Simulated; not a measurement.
The starting structures come from a database of crystals and need not be the phases stable at ambient conditions.

 Where the default PAW files enter, the runs use the earlier of the program's two default sets.

By PBEsol, the system below comes out a metal.

Number of open channels of spin up (imposed ferromagnetic order) at the Fermi level over the two-dimensional zone of Co (P-3m1, not sure to be the ambient phase, 2 atoms a cell, 10.9 Å³ an atom, -10 GPa at this level), current along the normal of (100), in fractions of the in-plane reciprocal vectors; no spin-orbit coupling.

Computed with PBEsol (plane waves, PAW).

```
|00000559999999999999999999999999550000|
|00009555599999999999999999999955559000|
|00095555555999999999999999995555555900|
|00095555555599999999999999955555555900|
|00095555555559999999999999555555555900|
|00095555555555999999999995555555555900|
|00095555555555599999999955555555555900|
|00055555555555559999999555555555555500|
|00055555555555555999995555555555555500|
|00055555555555555999995555555555555500|
|00055555555555555599955555555555555500|
|00055555555555555599955555555555555500|
|00055555555555555599955555555555555500|
|00055555555555555999995555555555555500|
|00055555555555555999995555555555555500|
|00055555555555559999999555555555555500|
|00095555555555599999999955555555555900|
|00095555555555999999999995555555555900|
|00095555555559999999999999555555555900|
|00095555555599999999999999955555555900|
|00095555555999999999999999995555555900|
|00009555599999999999999999999955559000|
|00000559999999999999999999999999550000|
|00000099999999999999999999999999900000|
```
Scale: ten equal steps from 0 (start of '0') to 2 (end of '9'), in the order '0123456789'; x runs from -0.500 to 0.474, y from -0.500 (bottom) to 0.458 (top).

Question: The cell's area is 10.11 Å². Estimate the mean number of channels and the conductance per area of one spin.

Answer: Mean 1.20 channels, 15 % of the zone closed; G/A = 3.874 × 10⁻⁵ S × 1.20 / 10.11 Å² = 0.46 × 10¹⁵ S/m².
